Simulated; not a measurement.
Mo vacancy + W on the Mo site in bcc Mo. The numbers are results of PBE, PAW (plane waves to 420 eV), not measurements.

Input:

Input:
```yaml
crystal:
  lattice:
    - [9.48245337, 0.0, 0.0]
    - [0.0, 9.48245337, 0.0]
    - [0.0, 0.0, 9.48245337]
  atoms:
    - { symbol: W, position: [0.1666666667, 0.1666666667, 0.1666666667] }
    - { symbol: Mo, position: [0.0, 0.0, 0.3333333333] }
    - { symbol: Mo, position: [0.1666666667, 0.1666666667, 0.5] }
    - { symbol: Mo, position: [0.0, 0.0, 0.6666666667] }
    - { symbol: Mo, position: [0.1666666667, 0.1666666667, 0.8333333333] }
    - { symbol: Mo, position: [0.0, 0.3333333333, 0.0] }
    - { symbol: Mo, position: [0.1666666667, 0.5, 0.1666666667] }
    - { symbol: Mo, position: [0.0, 0.3333333333, 0.3333333333] }
    - { symbol: Mo, position: [0.1666666667, 0.5, 0.5] }
    - { symbol: Mo, position: [0.0, 0.3333333333, 0.6666666667] }
    - { symbol: Mo, position: [0.1666666667, 0.5, 0.8333333333] }
    - { symbol: Mo, position: [0.0, 0.6666666667, 0.0] }
    - { symbol: Mo, position: [0.1666666667, 0.8333333333, 0.1666666667] }
    - { symbol: Mo, position: [0.0, 0.6666666667, 0.3333333333] }
    - { symbol: Mo, position: [0.1666666667, 0.8333333333, 0.5] }
    - { symbol: Mo, position: [0.0, 0.6666666667, 0.6666666667] }
    - { symbol: Mo, position: [0.1666666667, 0.8333333333, 0.8333333333] }
    - { symbol: Mo, position: [0.3333333333, 0.0, 0.0] }
    - { symbol: Mo, position: [0.5, 0.1666666667, 0.1666666667] }
    - { symbol: Mo, position: [0.3333333333, 0.0, 0.3333333333] }
    - { symbol: Mo, position: [0.5, 0.1666666667, 0.5] }
    - { symbol: Mo, position: [0.3333333333, 0.0, 0.6666666667] }
    - { symbol: Mo, position: [0.5, 0.1666666667, 0.8333333333] }
    - { symbol: Mo, position: [0.3333333333, 0.3333333333, 0.0] }
    - { symbol: Mo, position: [0.5, 0.5, 0.1666666667] }
    - { symbol: Mo, position: [0.3333333333, 0.3333333333, 0.3333333333] }
    - { symbol: Mo, position: [0.5, 0.5, 0.5] }
    - { symbol: Mo, position: [0.3333333333, 0.3333333333, 0.6666666667] }
    - { symbol: Mo, position: [0.5, 0.5, 0.8333333333] }
    - { symbol: Mo, position: [0.3333333333, 0.6666666667, 0.0] }
    - { symbol: Mo, position: [0.5, 0.8333333333, 0.1666666667] }
    - { symbol: Mo, position: [0.3333333333, 0.6666666667, 0.3333333333] }
    - { symbol: Mo, position: [0.5, 0.8333333333, 0.5] }
    - { symbol: Mo, position: [0.3333333333, 0.6666666667, 0.6666666667] }
    - { symbol: Mo, position: [0.5, 0.8333333333, 0.8333333333] }
    - { symbol: Mo, position: [0.6666666667, 0.0, 0.0] }
    - { symbol: Mo, position: [0.8333333333, 0.1666666667, 0.1666666667] }
    - { symbol: Mo, position: [0.6666666667, 0.0, 0.3333333333] }
    - { symbol: Mo, position: [0.8333333333, 0.1666666667, 0.5] }
    - { symbol: Mo, position: [0.6666666667, 0.0, 0.6666666667] }
    - { symbol: Mo, position: [0.8333333333, 0.1666666667, 0.8333333333] }
    - { symbol: Mo, position: [0.6666666667, 0.3333333333, 0.0] }
    - { symbol: Mo, position: [0.8333333333, 0.5, 0.1666666667] }
    - { symbol: Mo, position: [0.6666666667, 0.3333333333, 0.3333333333] }
    - { symbol: Mo, position: [0.8333333333, 0.5, 0.5] }
    - { symbol: Mo, position: [0.6666666667, 0.3333333333, 0.6666666667] }
    - { symbol: Mo, position: [0.8333333333, 0.5, 0.8333333333] }
    - { symbol: Mo, position: [0.6666666667, 0.6666666667, 0.0] }
    - { symbol: Mo, position: [0.8333333333, 0.8333333333, 0.1666666667] }
    - { symbol: Mo, position: [0.6666666667, 0.6666666667, 0.3333333333] }
    - { symbol: Mo, position: [0.8333333333, 0.8333333333, 0.5] }
    - { symbol: Mo, position: [0.6666666667, 0.6666666667, 0.6666666667] }
    - { symbol: Mo, position: [0.8333333333, 0.8333333333, 0.8333333333] }
  host:
    repeats: [3, 3, 3]
    atoms:
      - { symbol: Mo, position: [0.0, 0.0, 0.0] }
      - { symbol: Mo, position: [0.5, 0.5, 0.5] }
basis:
  ecutwfc: 420
  ecutrho_ratio: 4
  xc_grid: 2
kpoints:
  mp_grid: { grid: [4, 4, 4], shift: [0.5, 0.5, 0.5] }
hamiltonian:
  xc: pbe
  dispersion: none
  pseudopotentials: { kind: paw }
scf:
  n_extra_bands: 84
  occupations: { method: fermi_dirac, width: 0.05 }
relax:
  f_tol: 0.02
  max_steps: 90
checkpoint:
  write: qp0m0.run
  write_every: 1000
output:
  forces: true
```

Output (later SCF tables left out, long numbers rounded):

```
Relaxation: its limit of steps is 90 (relax.max_steps)
WARN dft: RAYON_NUM_THREADS=8 ignored (pool sized by the plan → 8); use --threads N
Pseudopotentials: kind: paw
Pseudopotential: W, paw, valence charge 14
Pseudopotential: Mo, paw, valence charge 14
Functional definition: PBE
Crystal: 53 atoms, lattice volume = 852.633 Å³
Basis set: ecut = 420 eV, 16831 PW (Γ), exchange–correlation on 128×128×128 points (8 copies of the dense FFT grid, shifted against one another)
Bands: 455, of which v1, the nominal top of the filled ones, is band 371 counted from 1 (370 counted from 0)
Symmetry: 6 space group operations
Space group: R3m (ITA 160), of the structure as read, at distance tolerance 9.5e-5 Å
k-points: 10 of 64 (time reversal used)
Initial density: superposition of atomic densities (neutral atoms: chi_scale 0, normalization atom), corrected by the library's trained network
Initial wavefunctions: pseudopotential atomic-orbital guess
Eigensolver: davidson
Functional: x = pbe(κ = 0.804, μ = 0.219515), c = pbe(β = 0.066725)
SCF iter   1: F=—  HF=-268095.015710 eV  |F-HF|=—  |Δ(HF+E_count)|=         —  Δρ=4.72e-3  dr2=3.83e-1  ethr=1.77e-3  ⟨swp⟩=5.6  Hψ=17146  notcnv=0  defer=6
all-band conjugate gradients solve this SCF's bands
preconditioner: auto → Kerker (q_TF=auto, 2.666 Å⁻¹)
SCF iter   2: F=—  HF=-268094.984864 eV  |F-HF|=—  |Δ(HF+E_count)|=   3.08e-2  Δρ=2.47e-3  dr2=9.95e-2  ethr=5.17e-5  ⟨swp⟩=2.0  Hψ=6453  notcnv=0  defer=185
SCF iter   3: F=—  HF=-268094.976702 eV  |F-HF|=—  |Δ(HF+E_count)|=   8.16e-3  Δρ=3.36e-4  dr2=1.25e-3  ethr=1.34e-5  ⟨swp⟩=2.0  Hψ=5620  notcnv=0  defer=185
SCF iter   4: F=—  HF=-268094.979444 eV  |F-HF|=—  |Δ(HF+E_count)|=   2.74e-3  Δρ=5.82e-5  dr2=3.90e-5  ethr=1.69e-7  ⟨swp⟩=2.0  Hψ=5879  notcnv=0  defer=185
iter 5 did not close the SCF: its close was put off for the readings that it lacked (scf_convergence_deferred on its scf_iter line)
SCF iter   5: F=-268094.979441 eV  HF=-268094.979444 eV  |F-HF|=3.24e-6  |Δ(HF+E_count)|=   6.48e-7  Δρ=1.83e-5  dr2=7.49e-6  ethr=5.26e-9  ⟨swp⟩=2.0  Hψ=5582  notcnv=0  defer=185
SCF iter   6: F=-268094.979443 eV  HF=-268094.979443 eV  |F-HF|=6.82e-7  |Δ(HF+E_count)|=   3.70e-7  Δρ=8.10e-6  dr2=2.01e-6  ethr=1.01e-9  ⟨swp⟩=2.0  Hψ=12604  notcnv=0
SCF 1 converged in 6 iterations: F = -268094.979443 eV  dr2 = 2.01e-6
relax step   1: F+E_penalty+E_count = -268094.97944271 eV  Δ(F+E_penalty+E_count) = +0.000e0 eV  max|allowed force component| = 3.894e-1 eV/Å  Δτ_max = 0.0000 Å  (6 SCF iters, dr2 threshold 1.00e-5 eV, accepted)
relax step   2: F+E_penalty+E_count = -268094.70618259 eV  Δ(F+E_penalty+E_count) = +2.733e-1 eV  max|allowed force component| = 4.750e-1 eV/Å  Δτ_max = 0.0739 Å  (6 SCF iters, dr2 threshold 9.48e-6 eV, rejected (line search))
relax step   3: F+E_penalty+E_count = -268095.03253659 eV  Δ(F+E_penalty+E_count) = -5.309e-2 eV  max|allowed force component| = 3.578e-2 eV/Å  Δτ_max = 0.0272 Å  (8 SCF iters, accepted)
relax step   4: F+E_penalty+E_count = -268095.03391540 eV  Δ(F+E_penalty+E_count) = -1.379e-3 eV  max|allowed force component| = 1.409e-2 eV/Å  Δτ_max = 0.0024 Å  (6 SCF iters, accepted)
the relaxation is at rest under the 6 symmetry operations that the run kept from its start: a minimum is not shown …
SCF converged after 6 iterations
Free energy (F): -268095.033915 eV
Harris-Foulkes:  -268095.033915 eV  (|F-HF|=0.00e0)
Internal energy: -268094.691152 eV  (E = F + TS)
E sigma→0 (E₀):  -268094.862534 eV
Entropy (-TS):   -0.342764 eV (-6.467 meV/atom)
Fermi energy:    20.369044 eV
--- Per-component energies (eV) ---
  E_band       = -3437.672089
  E_kinetic    = 23345.432464
  E_local      = -43609.760641  (includes V_loc(G=0)·N_el)
  E_nonlocal   = 7414.835207
  E_hartree    = 14575.767464
  E_xc         = -9800.307921
  E_vxc        = -12136.408597  (∫ρ·V_xc dr)
  E_paw        = -175023.151995  (= ΣΔE_a)
  E_vpaw       = -7603.307184  (= ΣTr[D̂ρ^β])
  E_aug_tail   = 0.002126  (compensation charges beyond the density's cutoff)
  E_ewald      = -84997.507855
  E_smearing   = -0.342764  (= −TS)
  E_closure    = -0.000000  (closes the sum)
  Σ components = -268095.033915   (vs F -268095.033915, Δ=0.00e0)
  [band-id]    e_kinetic+e_local+e_nonlocal+2·e_hartree+e_vxc+e_vpaw+e_augmentation_tail = -3437.671697   (vs E_band -3437.672089, Δ=3.92e-4)
--- Forces (eV/Å), atoms counted from 1 ---
  atom   1  W      0.00455198     0.00455198     0.00455198
  atom   2  Mo     0.00158546     0.00158546    -0.00584768
  atom   3  Mo     0.00862389     0.00862389    -0.00102634
  atom   4  Mo     0.00104018     0.00104018     0.01408619
  atom   5  Mo    -0.00321077    -0.00321077    -0.00079716
  atom   6  Mo     0.00158546    -0.00584768     0.00158546
  atom   7  Mo     0.00862389    -0.00102634     0.00862389
  atom   8  Mo     0.00184350     0.00775976     0.00775976
  atom   9  Mo    -0.00463207    -0.00196137    -0.00196137
  atom  10  Mo     0.00130574     0.01015188    -0.00909096
  atom  11  Mo     0.00821342    -0.00456339    -0.01155212
  atom  12  Mo     0.00104018     0.01408619     0.00104018
  atom  13  Mo    -0.00321077    -0.00079716    -0.00321077
  atom  14  Mo     0.00130574    -0.00909096     0.01015188
  atom  15  Mo     0.00821342    -0.01155212    -0.00456339
  atom  16  Mo     0.00233101    -0.00655728    -0.00655728
  atom  17  Mo    -0.00351883    -0.00057359    -0.00057359
  atom  18  Mo    -0.00584768     0.00158546     0.00158546
  atom  19  Mo    -0.00102634     0.00862389     0.00862389
  atom  20  Mo     0.00775976     0.00184350     0.00775976
  atom  21  Mo    -0.00196137    -0.00463207    -0.00196137
  atom  22  Mo     0.01015188     0.00130574    -0.00909096
  atom  23  Mo    -0.00456339     0.00821342    -0.01155212
  atom  24  Mo     0.00775976     0.00775976     0.00184350
  atom  25  Mo    -0.00196137    -0.00196137    -0.00463207
  atom  26  Mo     0.00776325     0.00776325     0.00776325
  atom  27  Mo    -0.00211449    -0.00211449    -0.00211449
  atom  28  Mo     0.00534152     0.00534152    -0.00032646
  atom  29  Mo    -0.00189518    -0.00189518    -0.00221294
  atom  30  Mo     0.01015188    -0.00909096     0.00130574
  atom  31  Mo    -0.00456339    -0.01155212     0.00821342
  atom  32  Mo     0.00534152    -0.00032646     0.00534152
  atom  33  Mo    -0.00189518    -0.00221294    -0.00189518
  atom  34  Mo     0.00176078    -0.00032745    -0.00032745
  atom  35  Mo    -0.00214924    -0.01057010    -0.01057010
  atom  36  Mo     0.01408619     0.00104018     0.00104018
  atom  37  Mo    -0.00079716    -0.00321077    -0.00321077
  atom  38  Mo    -0.00909096     0.00130574     0.01015188
  atom  39  Mo    -0.01155212     0.00821342    -0.00456339
  atom  40  Mo    -0.00655728     0.00233101    -0.00655728
  atom  41  Mo    -0.00057359    -0.00351883    -0.00057359
  atom  42  Mo    -0.00909096     0.01015188     0.00130574
  atom  43  Mo    -0.01155212    -0.00456339     0.00821342
  atom  44  Mo    -0.00032646     0.00534152     0.00534152
  atom  45  Mo    -0.00221294    -0.00189518    -0.00189518
  atom  46  Mo    -0.00032745     0.00176078    -0.00032745
  atom  47  Mo    -0.01057010    -0.00214924    -0.01057010
  atom  48  Mo    -0.00655728    -0.00655728     0.00233101
  atom  49  Mo    -0.00057359    -0.00057359    -0.00351883
  atom  50  Mo    -0.00032745    -0.00032745     0.00176078
  atom  51  Mo    -0.01057010    -0.01057010    -0.00214924
  atom  52  Mo     0.00034445     0.00034445     0.00034445
  atom  53  Mo     0.00250511     0.00250511     0.00250511
  max |Σ_I F_I| component: 3.41e-7 eV/Å
--- Band table ---
  band table: none
--- Relaxed structure (4 steps of the walk, 3 accepted, 0 SCFs on fresh bases) ---
  F+E_penalty+E_count = -268095.03391540 eV   max|allowed force component| = 1.409e-2 eV/Å
  atoms:
    - { symbol: W, position: [0.165499, 0.165499, 0.165499] }
    - { symbol: Mo, position: [-0.000212, -0.000212, 0.330791] }
    - { symbol: Mo, position: [0.166527, 0.166527, 0.499981] }
    - { symbol: Mo, position: [1.0995e-05, 1.0995e-05, 0.669601] }
    - { symbol: Mo, position: [0.165498, 0.165498, 0.834753] }
    - { symbol: Mo, position: [-0.000212, 0.330791, -0.000212] }
    - { symbol: Mo, position: [0.166527, 0.499981, 0.166527] }
    - { symbol: Mo, position: [4.83544e-06, 0.333025, 0.333025] }
    - { symbol: Mo, position: [0.165687, 0.500111, 0.500111] }
    - { symbol: Mo, position: [2.42576e-05, 0.332858, 0.667168] }
    - { symbol: Mo, position: [0.166564, 0.500115, 0.833336] }
    - { symbol: Mo, position: [1.0995e-05, 0.669601, 1.0995e-05] }
    - { symbol: Mo, position: [0.165498, 0.834753, 0.165498] }
    - { symbol: Mo, position: [2.42576e-05, 0.667168, 0.332858] }
    - { symbol: Mo, position: [0.166564, 0.833336, 0.500115] }
    - { symbol: Mo, position: [-1.2109e-05, 0.667124, 0.667124] }
    - { symbol: Mo, position: [0.165621, 0.834088, 0.834088] }
    - { symbol: Mo, position: [0.330791, -0.000212, -0.000212] }
    - { symbol: Mo, position: [0.499981, 0.166527, 0.166527] }
    - { symbol: Mo, position: [0.333025, 4.83544e-06, 0.333025] }
    - { symbol: Mo, position: [0.500111, 0.165687, 0.500111] }
    - { symbol: Mo, position: [0.332858, 2.42576e-05, 0.667168] }
    - { symbol: Mo, position: [0.500115, 0.166564, 0.833336] }
    - { symbol: Mo, position: [0.333025, 0.333025, 4.83544e-06] }
    - { symbol: Mo, position: [0.500111, 0.500111, 0.165687] }
    - { symbol: Mo, position: [0.333025, 0.333025, 0.333025] }
    - { symbol: Mo, position: [0.499903, 0.499903, 0.499903] }
    - { symbol: Mo, position: [0.332795, 0.332795, 0.667293] }
    - { symbol: Mo, position: [0.499979, 0.499979, 0.834277] }
    - { symbol: Mo, position: [0.332858, 0.667168, 2.42576e-05] }
    - { symbol: Mo, position: [0.500115, 0.833336, 0.166564] }
    - { symbol: Mo, position: [0.332795, 0.667293, 0.332795] }
    - { symbol: Mo, position: [0.499979, 0.834277, 0.499979] }
    - { symbol: Mo, position: [0.332913, 0.667162, 0.667162] }
    - { symbol: Mo, position: [0.500078, 0.833329, 0.833329] }
    - { symbol: Mo, position: [0.669601, 1.0995e-05, 1.0995e-05] }
    - { symbol: Mo, position: [0.834753, 0.165498, 0.165498] }
    - { symbol: Mo, position: [0.667168, 2.42576e-05, 0.332858] }
    - { symbol: Mo, position: [0.833336, 0.166564, 0.500115] }
    - { symbol: Mo, position: [0.667124, -1.2109e-05, 0.667124] }
    - { symbol: Mo, position: [0.834088, 0.165621, 0.834088] }
    - { symbol: Mo, position: [0.667168, 0.332858, 2.42576e-05] }
    - { symbol: Mo, position: [0.833336, 0.500115, 0.166564] }
    - { symbol: Mo, position: [0.667293, 0.332795, 0.332795] }
    - { symbol: Mo, position: [0.834277, 0.499979, 0.499979] }
    - { symbol: Mo, position: [0.667162, 0.332913, 0.667162] }
    - { symbol: Mo, position: [0.833329, 0.500078, 0.833329] }
    - { symbol: Mo, position: [0.667124, 0.667124, -1.2109e-05] }
    - { symbol: Mo, position: [0.834088, 0.834088, 0.165621] }
    - { symbol: Mo, position: [0.667162, 0.667162, 0.332913] }
    - { symbol: Mo, position: [0.833329, 0.833329, 0.500078] }
    - { symbol: Mo, position: [0.667193, 0.667193, 0.667193] }
    - { symbol: Mo, position: [0.834386, 0.834386, 0.834386] }
```
